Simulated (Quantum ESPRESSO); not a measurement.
## σyy against uniaxial strain in zinc-blende CdSe (space group 216): C12 (Quantum ESPRESSO, PBE)

```xyz
2
Lattice="0.0000 3.1022 3.1022 3.0556 0.0000 3.1022 3.0556 3.1022 0.0000" Properties=species:S:1:pos:R:3 pbc="T T T"
Cd     0.0000     0.0000     0.0000
Se     4.5834     4.6532     4.6532
```

Method of the run: PBE, PSlibrary PAW (PBE) pseudopotentials (plane waves; Quantum ESPRESSO). Settings: ecutwfc = 58 Ry; ecutrho = 696 Ry; occupations = smearing; smearing = fd; degauss = 0.000734986 Ry; potentials = {Cd: Cd.pbe-n-kjpaw_psl.1.0.0.UPF, Se: Se.pbe-n-kjpaw_psl.1.0.0.UPF}; K_POINTS = automatic 10 10 10 0 0 0; conv_thr = 1e-10 Ry; mixing_beta = 0.4. The cell above is the first row's. The rows stretch one cube axis (x) by the strain ε and hold the other two. Stress is positive in tension. In all rows fractional positions and the k mesh are held.

| ε (%) | σyy (GPa) |
|---|---|
| -1.5 | -0.508 |
| -1.0 | -0.303 |
| -0.5 | -0.099 |
| 0.0 | 0.100 |
| 0.5 | 0.300 |
| 1.0 | 0.486 |
| 1.5 | 0.668 |
| 2.0 | ? |

The 7 complete rows are fitted with a parabola, σyy against ε. Least squares gives σyy = 0.1017 + 0.39321·ε - 0.00967·ε². Residuals (row less fit): 0.0019, -0.0018, -0.0017, -0.0017, 0.0041, 0.0008, -0.0018; standard error 0.0029 (degrees of freedom: 4). The slope at ε = 0, 0.39321 GPa per cent, gives C12 ≈ 100 × 0.39321 = 39 GPa, for the static lattice.

Question: What does the fit predict for σyy at ε = 2.0, and how far is the calculated value from it?

Answer: σyy = 0.1017 + 0.39321 × 2.0 - 0.00967 × 2.0² = 0.8494 GPa. The calculation gives 0.831 GPa, 0.0184 GPa below the prediction (1.4 % of the range of σyy in the table). The row lies outside the fitted rows, so this is an extrapolation. From the scatter of the fitted rows alone, a prediction at this place has a standard error of 0.0053 GPa, so the miss is 3.5 times that.

Carrying the step between the two nearest rows on in a straight line would have given 0.850, off by 0.019; series whose last step already gives the withheld value aren't shown. The reference cell has the volume at which an earlier scan in this program and functional put its minimum by a fit. This is one of two polymorphs. The runs keep the symmetry of the cell, so they don't test it for distortions. The unstrained cell stands at a pressure of -0.10 GPa, and the constants belong to that pressure. By symmetry this strain leaves no force on the atoms; the largest in the rows is 0.000 eV/Å. Cutoffs and mesh are single choices, not tested for convergence of this quantity. Series with a scatter that would blur these digits, or in which a gap closes, are not shown. Strain series were run only where this level's volume lies within 10 % of a first guess from the measured size.

Terms beyond the fitted order, or numerical noise in single rows, can give a miss of this size; the table doesn't tell which.
